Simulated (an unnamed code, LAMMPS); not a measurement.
Crystalline Si, 1000 atoms, one frame of classical dynamics at 300 K, cell scaled from the potential's lattice parameter to the PBE one and held

Cell 27.35 × 27.35 × 27.35 Å, Si1000, 1000 atoms. Prepared with modified Tersoff potential of Kumagai et al. (Si.tersoff.mod) (LAMMPS): 30 ps at 300 K at fixed volume, last frame. 

Calculation: PBE, support functions at accuracy medium on the grid of 420 eV (PAW; the unnamed code).

Basis: localised support functions (accuracy medium) on a full density matrix. k-points: zone centre alone; occupations: Fermi-Dirac, 0.026 eV; spin polarisation not allowed. Spin-orbit coupling is left out.

```json
{
  "energy of this one frame (with the electrons' smearing term) over the static perfect crystal, per atom": "26 meV/atom",
  "Kohn-Sham gap of the cell on its k-mesh": "0.53 eV",
  "coordination (neighbours within 2.788 Å)": "100.0 % 4-fold",
  "Si-Si bonds, mean ± spread": "2.371 ± 0.046 Å",
  "bond angles, mean ± spread": "109.4° ± 2.6°",
  "pressure (static part)": "0.17 GPa",
  "cost_of_the_final_run": "about 60 core-minutes (a rough figure), 12 SCF iterations, 19 GiB"
}
```
